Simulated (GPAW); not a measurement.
A working GPAW input for MoSe₂ (P6_3/mmc, 6 atoms in the cell) (DFT PBE, plane waves, GPAW PAW datasets PBE (gpaw-data 1.0.1)):

```python
from ase import Atoms
from ase.units import GPa
from gpaw import GPAW, PW

atoms = Atoms(['Mo', 'Mo', 'Se', 'Se', 'Se', 'Se'],
              cell=[[3.258189, 0.000000, 0.000000],
                    [-1.629094, 2.821674, 0.000000],
                    [0.000000, 0.000000, 13.613364]],
              positions=[[0.000000, 0.000000, 3.403341],
                         [0.000000, 0.000000, 10.210023],
                         [-0.000001, 1.881117, 5.022651],
                         [1.629096, 0.940557, 8.590713],
                         [1.629096, 0.940557, 11.829333],
                         [-0.000001, 1.881117, 1.784031]],
              pbc=True)

calc = GPAW(mode=PW(600),
            xc='PBE',
            kpts={'size': (5, 5, 2), 'gamma': True},
            occupations={'name': 'fixed-uniform'},
            nbands=-4,
            convergence={'bands': -2},
            symmetry={'symmorphic': False, 'tolerance': 0.0005},
            maxiter=150)

atoms.calc = calc

energy = atoms.get_potential_energy()
print('Energy (eV):', round(energy, 6))
forces = atoms.get_forces()
print('Forces (eV/Ang):')
print(forces.round(5))
stress = atoms.get_stress()
print('Stress (GPa, Voigt):', (stress / GPa).round(4))
```

The run converged in 131 iterations: free energy E − TS (from the program's reference atoms) -40.3305 eV; pressure 9.24 GPa; largest force (vector length) 1.224 eV/Å. Each of these slips is then made, one at a time:

(1)
```diff
-              positions=[[0.000000, 0.000000, 3.403341],
-                         [0.000000, 0.000000, 10.210023],
-                         [-0.000001, 1.881117, 5.022651],
-                         [1.629096, 0.940557, 8.590713],
-                         [1.629096, 0.940557, 11.829333],
-                         [-0.000001, 1.881117, 1.784031]],
+              scaled_positions=[[0.000000, 0.000000, 3.403341],
+                                [0.000000, 0.000000, 10.210023],
+                                [-0.000001, 1.881117, 5.022651],
+                                [1.629096, 0.940557, 8.590713],
+                                [1.629096, 0.940557, 11.829333],
+                                [-0.000001, 1.881117, 1.784031]],
```

(2)
```diff
-            xc='PBE',
+            xc='WC',
```

(3)
```diff
-calc = GPAW(mode=PW(600),
+calc = GPAW(mode=PW(150),
```

Question: Predict the outcome of each change.

Answer: 
(1) Fractional and Cartesian coordinates mixed up. The run converged in 63 iterations without an error; against the sound input the free energy rises by 5.68 eV/atom, the pressure goes from 9.24 to 60.01 GPa and the largest force goes from 1.224 to 85.62 eV/Å.

(2) A functional for which no datasets are installed. The program stopped before any SCF iteration, with the message: FileNotFoundError: Could not find required PAW dataset file "Mo.WC"..

(3) A basis or grid far too coarse for these potentials. The run converged in 90 iterations without an error; against the sound input the free energy goes up by 722 meV/atom, the pressure goes from 9.24 to 0.64 GPa and the largest force goes from 1.224 to 1.363 eV/Å.

The starting cell comes from a database of computed structures (which also holds hypothetical and non-ambient phases and stackings), without a prior relaxation at this level. Its lattice was rescaled by a random factor within 2.5 % of one. Spin polarisation is off. In the base run, with a pressure of about 9 GPa the cell is away from its equilibrium volume at this level. In the base run, forces exceed 1 eV/Å.

Left out of this page: 4 runs of the series outside the window shown, repeating another row's setting, or not comparable.
